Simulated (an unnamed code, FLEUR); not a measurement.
An unnamed-code input for a self-consistent single point of MnN (F-43m, 2 atoms in the cell) (DFT, PBEsol+U, plane waves, PAW files made with PBE):

Unnamed-code input:
```yaml
# MnN
crystal:
  lattice:
    - [0.000000, 2.115470, 2.115470]
    - [2.115470, 0.000000, 2.115470]
    - [2.115470, 2.115470, 0.000000]
  atoms:
    - { symbol: Mn, position: [0.000000, 0.000000, 0.000000] }
    - { symbol: N, position: [0.250000, 0.250000, 0.250000] }
basis:
  ecutwfc: 30.9 Ry
kpoints:
  mp_grid: { grid: [9, 9, 9] }
hamiltonian:
  xc: pbesol
  pseudopotentials: { paw: { folder: ./paw }, kind: paw }
  hubbard:
    sites:
      - { species: Mn, l: d, u_eff: 3.0 }
    projectors: ortho-atomic
scf:
  occupations: { method: fermi_dirac, width: 0.0073 Ry }
output:
  forces: true
  eigenvalues: true
  stress: true
```

**Question.** Give the FLEUR input for the same structure, mesh, smearing and functional.

**Answer.** One input that does it (others would too):

Input of the input generator:

```
MnN
&input film=f /
0.0000000000 0.7071067812 0.7071067812
0.7071067812 0.0000000000 0.7071067812
0.7071067812 0.7071067812 0.0000000000
5.6535434693
1.0 1.0 1.0

2
25 0.0000000000 0.0000000000 0.0000000000
7 0.2500000000 0.2500000000 0.2500000000

&comp jspins=1 /
&exco xctyp='PBEs' /
&kpt div1=9 div2=9 div3=9 /
&end /
```

```xml
<?xml version="1.0" encoding="UTF-8" standalone="no"?>
<fleurInput fleurInputVersion="0.39">
   <comment>
      MnN                                                                                                 
   </comment>
   <calculationSetup>
      <cutoffs Kmax="4.8" Gmax="19.2" GmaxXC="19.2" numbands="0"/>
      <scfLoop itmax="60" minDistance="0.00001" maxIterBroyd="40" imix="Anderson" alpha="0.05" precondParam="0.0" spinf="2.0"/>
      <coreElectrons ctail="T" frcor="F" kcrel="0" coretail_lmax="0"/>
      <xcFunctional name="PBEs" relativisticCorrections="F"/>
      <magnetism jspins="1"/>
      <soc l_soc="F" theta="0.0" phi="0.0" spav="F"/>
      <expertModes spex="0" secvar="F"/>
      <geometryOptimization l_f="T" forcealpha="1.0" forcemix="BFGS" epsdisp="0.00001" epsforce="0.00001"/>
      <ldaU l_linMix="F" mixParam="0.05" spinf="1.0"/>
   </calculationSetup>
   <cell>
      <bzIntegration valenceElectrons="20.0" mode="hist" fermiSmearingEnergy="0.00367493">
         <kPointListSelection listName="default-1"/>
         <!-- k-points included here -->
         <xi:include xmlns:xi="http://www.w3.org/2001/XInclude" href="kpts.xml"> </xi:include>
      </bzIntegration>
      <!-- symmetry operations included here -->
      <xi:include xmlns:xi="http://www.w3.org/2001/XInclude" href="sym.xml"> </xi:include>
      <bulkLattice scale="1.0">
         <bravaisMatrix>
            <row-1>    0.0000000000000000     3.9976589249510042     3.9976589249510042</row-1>
            <row-2>    3.9976589249510042     0.0000000000000000     3.9976589249510042</row-2>
            <row-3>    3.9976589249510042     3.9976589249510042     0.0000000000000000</row-3>
         </bravaisMatrix>
      </bulkLattice>
   </cell>
   <atomSpecies>
      <species name="Manganese (Mn)" element="Mn" atomicNumber="25">
         <mtSphere radius="2.03" gridPoints="715" logIncrement="0.017"/>
         <atomicCutoffs lmax="8" lnonsphr="6"/>
         <electronConfig flipSpins="F">
            <coreConfig>(1s1/2) (2s1/2) (2p1/2) (2p3/2)</coreConfig>
            <valenceConfig>(3s1/2) (3p1/2) (3p3/2) (4s1/2) (3d3/2) (3d5/2)</valenceConfig>
            <stateOccupation state="(3d3/2)" spinUp="1.0" spinDown="1.0"/>
            <stateOccupation state="(3d5/2)" spinUp="1.5" spinDown="1.5"/>
         </electronConfig>
         <energyParameters s="4" p="4" d="3" f="4"/>
         <ldaU l="2" U="3.0" J="0.0" l_amf="F"/>
         <lo type="SCLO" l="0" n="3" eDeriv="0"/>
         <lo type="SCLO" l="1" n="3" eDeriv="0"/>
      </species>
      <species name="Nitrogen (N)" element="N" atomicNumber="7">
         <mtSphere radius="1.14" gridPoints="405" logIncrement="0.025"/>
         <atomicCutoffs lmax="6" lnonsphr="4"/>
         <electronConfig flipSpins="F">
            <coreConfig>(1s1/2)</coreConfig>
            <valenceConfig>(2s1/2) (2p1/2) (2p3/2)</valenceConfig>
            <stateOccupation state="(2p1/2)" spinUp="0.5" spinDown="0.5"/>
            <stateOccupation state="(2p3/2)" spinUp="1.0" spinDown="1.0"/>
         </electronConfig>
         <energyParameters s="2" p="2" d="3" f="4"/>
      </species>
   </atomSpecies>
   <atomGroups>
      <atomGroup species="Manganese (Mn)">
         <relPos label="                   1">.0000000000 .0000000000 .0000000000</relPos>
         <force calculate="T" relaxXYZ="TTT"/>
      </atomGroup>
      <atomGroup species="Nitrogen (N)">
         <relPos label="                   2">1.000/4.000 1.000/4.000 1.000/4.000</relPos>
         <force calculate="T" relaxXYZ="TTT"/>
      </atomGroup>
   </atomGroups>
   <output dos="F" band="F" slice="F">
      <checks vchk="F" cdinf="F"/>
      <bandDOS minEnergy="-.5*Htr" maxEnergy="0.5*Htr" sigma="0.015" storeEVData="T"/>
      <vacuumDOS vacdos="F" integ="F" star="F" nstars="0" locx1="0.0" locy1="0.0" locx2="0.0" locy2="0.0" nstm="0" tworkf="0.0"/>
      <unfoldingBand unfoldBand="F" supercellX="1" supercellY="1" supercellZ="1"/>
      <plotting iplot="0" polar="F">
         <plot TwoD="T" vec1="  1.0  0.0  0.0" vec2="  0.0  1.0  0.0" vec3="  0.0  0.0  1.0" zero="  0.0  0.0  0.0" file="plot"/>
      </plotting>
      <chargeDensitySlicing numkpt="0" minEigenval="0.0" maxEigenval="0.0" nnne="0" pallst="F"/>
      <specialOutput eonly="F"/>
      <magneticCircularDichroism mcd="F" energyLo="-10.0" energyUp="0.0"/>
   </output>
  <!-- We include the file relax.xml here to enable relaxations (see documentation) -->
  <xi:include xmlns:xi="http://www.w3.org/2001/XInclude" href="relax.xml"> <xi:fallback/> </xi:include>
</fleurInput>
```

Basis, cutoffs, solver keys and any potentials are the target program's own. This input uses DFT, PBEsol+U, all-electron FLAPW (FLEUR), scalar-relativistic valence. The U is the same number in both, but acts on orthogonalised atomic orbitals in the unnamed code and on the d states inside the muffin-tin sphere in FLEUR, so the +U terms are not identical. The width in Ry is rounded to four decimals. Both were run: gap on the mesh 0.477 eV in the unnamed code and 0.409 in FLEUR. These gaps are of the zincblende structure held non-magnetic, and say nothing of real MnN, which is an antiferromagnet with a distorted rock-salt structure.

On FLEUR: the starting cell comes from a database of computed structures (which also holds hypothetical and non-ambient phases and stackings), without a prior relaxation at this level. Spin polarisation is off. The U value is a test value, and with U on an open shell several self-consistent states can exist. Values depend on the basis (sphere radii, cutoffs, local orbitals), which need not be converged.

On the unnamed code: the starting cell comes from a database of computed structures (which also holds hypothetical and non-ambient phases and stackings), without a prior relaxation at this level. Spin polarisation is off. The U value is a test value, and with U on an open shell several self-consistent states can exist.
